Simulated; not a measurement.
Consider TiB$_{2}$ (space group P6/mmm, No. 191; a = 3.0174 Å, c = 3.1851 Å). Axes: x lies along a and z along c of the hexagonal cell.

It is then changed as follows: biaxial strain +0.93 %, plane normal [001], relaxed out of plane (Cartesian); in-plane vectors clamped, the third vector and the atoms free.

Levels (PAW): PBEsol (420 eV, scalar-relativistic without spin-orbit coupling); r2SCAN (500 eV, no SOC).

The geometry is relaxed with PBEsol.

```
Property            Value
---------------  --------
PBEsol pressure  -4.1 GPa
```

With r2SCAN at the same geometry, the pressure increases by 4.0 GPa to -0.1 GPa.

Single points use the geometry relaxed with PBEsol. Their cutoffs differ, which shifts pressures a little. A case with no gap was solved on a k-mesh chosen for an insulator, which is coarse for it. Whether these cells are dynamically stable was not tested. All final runs are without spin polarisation.
